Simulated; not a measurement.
Defect: interstitial H in zinc-blende AlSb, charge state -1. Level of theory: PBE, PAW (plane waves to 420 eV).

Cell of 64 host sites held at the relaxed PBE lattice; one k-point at (0.250, 0.250, 0.250); Fermi-Dirac width 0.01 eV, spin-restricted; finite-size errors left in. Energies are static. Spin-orbit coupling is left out. The charge state is imposed; whether it is stable for some Fermi level was not computed. Sites that were not tried may lie lower. The start lies 1.13 eV above the lowest site run (PBE).

Barriers: single points on a 2×2×2 k-point mesh shifted by half a step at the bands' geometries (they differ from the bands' own by up to 0.13 eV, and are uncertain by about as much).

The step: a concerted move, in which H travels most. Atoms about the jump, Cartesian Å from the middle of the jump, before and after:

```csv
atom,x0,y0,z0,x1,y1,z1
H1,-0.21,-0.21,-0.97,0.21,0.21,0.97
Al2,-1.24,-1.24,-0.31,-0.76,-0.76,-0.01
Sb3,0.98,0.97,-2.77,0.36,0.36,-2.15
Al4,1.93,1.93,-0.50,1.85,1.85,-0.49
```

**Question.** Predict the transition state.

**Answer.** 
| atom | x | y | z |
|---|---|---|---|
| H1 | -0.05 | -0.04 | -0.46 |
| Al2 | -1.16 | -1.17 | -0.21 |
| Sb3 | 0.84 | 0.83 | -2.69 |
| Al4 | 1.90 | 1.90 | -0.53 |
It lies 0.12 eV above the start and 1.25 eV above the end. The saddle point's order was not checked, and it lies on a symmetry element of the cell, where a band can be held.
